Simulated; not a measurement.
A periodic model of amorphous silicon nitride (Si₃₀N₄₀):

```
N4Si3
1.0
    9.11933     0.00000     0.00000
    0.00000     9.11933     0.00000
    0.00000     0.00000     9.11933
Si N
30 40
Direct
  0.54138   0.80605   0.08719
  0.20756   0.67568   0.66072
  0.67117   0.34390   0.74854
  0.90011   0.16690   0.23643
  0.05960   0.79995   0.98983
  0.64779   0.69360   0.39376
  0.23252   0.43554   0.40627
  0.72803   0.86233   0.58779
  0.28234   0.61068   0.10891
  0.47629   0.59657   0.85274
  0.00724   0.47548   0.17572
  0.40273   0.35707   0.10307
  0.98826   0.63186   0.47018
  0.69520   0.40862   0.26626
  0.45525   0.87011   0.66571
  0.80712   0.90995   0.18913
  0.93679   0.67212   0.76582
  0.59702   0.14577   0.06196
  0.27203   0.97817   0.13622
  0.49485   0.46163   0.55560
  0.90378   0.11618   0.66412
  0.51541   0.12833   0.72903
  0.67180   0.16270   0.45492
  0.78333   0.61831   0.01870
  0.20965   0.16634   0.63391
  0.08818   0.94568   0.42589
  0.03464   0.14393   0.95090
  0.98327   0.40081   0.76446
  0.36638   0.13351   0.34444
  0.74696   0.92674   0.87703
  0.59318   0.51069   0.39510
  0.23989   0.99561   0.32167
  0.12562   0.98248   0.01931
  0.06396   0.07092   0.57171
  0.58447   0.32937   0.13911
  0.09728   0.75194   0.81481
  0.86546   0.80524   0.02732
  0.36087   0.49720   0.97020
  0.09767   0.63798   0.10065
  0.84591   0.30275   0.68936
  0.82122   0.52160   0.17550
  0.01216   0.27401   0.11307
  0.79963   0.79236   0.74603
  0.37262   0.72954   0.75728
  0.03083   0.54950   0.64584
  0.53746   0.08736   0.36319
  0.58343   0.22746   0.87481
  0.57790   0.50670   0.72258
  0.89043   0.06075   0.84893
  0.35136   0.04812   0.68247
  0.11753   0.25902   0.79807
  0.77063   0.08767   0.12781
  0.78355   0.03957   0.54237
  0.58674   0.95991   0.99696
  0.57170   0.26759   0.59460
  0.60628   0.96345   0.73187
  0.82167   0.71643   0.46505
  0.55768   0.79729   0.52255
  0.60393   0.66221   0.97788
  0.35429   0.79346   0.11474
  0.65894   0.79616   0.23563
  0.88240   0.52664   0.87983
  0.05233   0.48799   0.36209
  0.31370   0.53106   0.55189
  0.79627   0.27471   0.35729
  0.11726   0.77107   0.50425
  0.30807   0.46207   0.23272
  0.27517   0.25871   0.46649
  0.94866   0.98083   0.29737
  0.37574   0.15394   0.12667
```

Methods: PBE, scalar-relativistic without spin-orbit coupling; r2SCAN, scalar-relativistic without spin-orbit coupling. Neutral PBE cell, which sets geometry, pressure and energy: sampling: a 2×2×2 Γ-centred mesh; Fermi-Dirac width 0.02 eV; no spin polarisation.

Preparation: random packing, a CHGNet melt and quench, and a DFT relaxation. N atoms were pushed apart under 1.9 Å during the dynamics, to hinder bonds among them. The hot cell started wider than the set density and was brought back towards it in steps. It is the lowest in DFT energy of 2 quenches. It is a model cell: composition and starting density were chosen by hand, and all elements were melted together. No dispersion term was used. Its density started from a set value of 3.08 and ended at 3.07 g/cm³. The quench (nominally 300 K/ps over its main leg) was far faster than any real one, so the model tends to hold more defects than a real film. Values belong to this one cell and scatter from quench to quench. The volume was free in the relaxation, at fixed shape. Cycles of charging lowered its energy after that relaxation.

Q: Give the pressure, the energy against reference phases and the spacing of the highest filled and lowest empty levels.

A: 
The pressure on a 2×2×2 Γ-centred mesh is -0.03 GPa and the largest force and stress component on that mesh (the relaxation ran on the zone centre alone) is 0.12 eV/Å and 6.1 GPa. The energy relative to beta Si3N4 (lowest mix at this level among the phases computed, not always the ambient ones) comes out as 0.362 eV/atom and the level gap on a 2×2×2 Γ-centred mesh (PBE) comes out as 2.16 eV. The level gap at the zone centre (PBE) is 2.18 eV, the level gap at the zone centre (r2SCAN) comes out as 2.60 eV and the distance between the nearest levels spread over more than a fifth of the atoms or a third of the atoms of their main element (six at least) (PBE, zone centre) comes out as 2.86 eV.

Q: At PBE and the zone centre, how localised are the states just below and above the Fermi level (participation number: the atoms over which a state spreads)?

A: The highest filled state is spread over 7.1 atoms' worth, largest on N54, with weights by element (charge in smoothed Voronoi cells) N 0.88, Si 0.12. The lowest empty state is spread over 25.6 atoms' worth, largest on Si25, with weights by element (charge in smoothed Voronoi cells) Si 0.51, N 0.49.

At PBE the levels at the filled edge of the gap are localised (band-tail or defect states), and the nearest spread-out levels lie 2.9 eV apart at the zone centre.

Neighbours within Si-Si 2.60 Å, Si-N 2.22 Å, N-N 1.70 Å count as bonded. Two cations that share two anions don't count as bonded, nor two that share one unless they lie closer than Si-Si 2.38 Å.

Added carriers, by PBE, scalar-relativistic without spin-orbit coupling on the zone centre alone. Charged cells keep the cell fixed and stand in a uniform background, with no image correction, at a width of 0.01 eV; where the count is odd the moment is locked at 1 μB, unless the neutral cell bore moments. Each starts from the undistorted neutral geometry alone. PBE's self-interaction favours spread-out carriers, so it can miss traps that a hybrid finds.

Q: What happens at PBE when the cell takes an extra electron and the atoms relax?

A: Relaxation lowers the charged cell by 0.45 eV. The largest moves are N51 0.32 Å, N68 0.24 Å, Si25 0.23 Å, N50 0.20 Å. The level that holds the added charge spreads over 6.0 atoms' worth, most on Si25 (weight 0.36): a partly localised carrier. Bonds broken: Si25-N51. Made neutral again at that geometry, the cell lies +1.04 eV from the neutral start (a closed shell was imposed there, with levels 0.46 eV apart, so this is an upper bound).

Q: What happens at PBE when the cell takes a hole and the atoms relax?

A: Relaxation lowers the charged cell by 0.43 eV. The largest moves are Si8 0.20 Å, N56 0.15 Å, N53 0.13 Å, N58 0.08 Å. The level that was emptied spreads over 5.3 atoms' worth, most on N56 (weight 0.29): a localised (trapped) carrier, which neighbours of that atom can share. Bonds broken: Si8-N56. Made neutral again at that geometry, the cell lies +0.68 eV from the neutral start.

Ahead of the cycles of charging, a PBE run started with 1 μB on atoms that lack a bond or may hold spare charge lost its moments; other starts weren't tried.
